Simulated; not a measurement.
Take HgS (space group P3_221, No. 154; a = 4.467 Å, c = 9.759 Å; made of chains) as the base. Axes: x lies along a and z along c of the hexagonal cell.

The values are results of PBE, PAW, 420 eV (no spin-orbit coupling), earlier PAW set, not measurements.

Before the change:

The electron mass is 0.43 mₑ along c, 1.2 mₑ across (at Γ) and the smallest direct gap is 1.87 eV.

Perturbation: a pure shear with ε_yz = ε_zy = -0.0033; the atoms relax in the strained cell.

How does this affect the electron mass, smallest direct gap, energy relative to the base and stress?

The electron mass goes from 0.43 mₑ along c, 1.2 mₑ across (at Γ) to 0.43 mₑ along z, 1.2 mₑ across (at Γ); the smallest direct gap is still 1.87 eV; the energy is nearly the same; the stress (xx, yy, zz, yz, xz, xy; compression positive) amounts to (-0.02, 0.02, 0.01, 0.06, 0.00, 0.00) GPa.

With Hg present, leaving out spin-orbit coupling can change the band edges. Masses are band curvatures over ±0.01 Å⁻¹ around the edge. Stability against distortions was not tested. No dispersion term is included, though the crystal is made of layers, chains or molecules, so its spacings can come out too wide.
